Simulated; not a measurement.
zinc blende ZnTe, (001) cell, on its own PBE lattice.

```xyz
4
Lattice="4.3699 0.0000 0.0000 0.0000 4.3699 0.0000 0.0000 0.0000 6.1800" Properties=species:S:1:pos:R:3 pbc="T T T"
Zn     0.0000     0.0000     0.0000
Te     2.1850     0.0000     1.5450
Zn     2.1850     2.1850     3.0900
Te     0.0000     2.1850     4.6350
```

Methods: PBE (plane waves to 420 eV, PAW); HSE06 (plane waves to 420 eV, PAW). Geometries and values that name no level are of the first. Spin–orbit coupling is left out; with elements this heavy it can move edges by tenths of an eV. Its k-point mesh 7×7×5, Fermi–Dirac width 0.01 eV. HSE06 ran on meshes of its own (5×5×3); its edges and gaps are taken over the mesh and over extra points off it, mostly where PBE has its edges.

All levels ran on one geometry.

```tsv
level	mesh	gap (eV)	valence edge over the mean potential (eV)	conduction edge (eV)
PBE	7×7×5	1.07	0.62	1.69
HSE06	5×5×3	(withheld)	(withheld)	(withheld)
```

Problem. Complete the blanks.

Solution. 
- HSE06, gap (eV): 2.07
- HSE06, valence edge over the mean potential (eV): 0.11
- HSE06, conduction edge (eV): 2.17
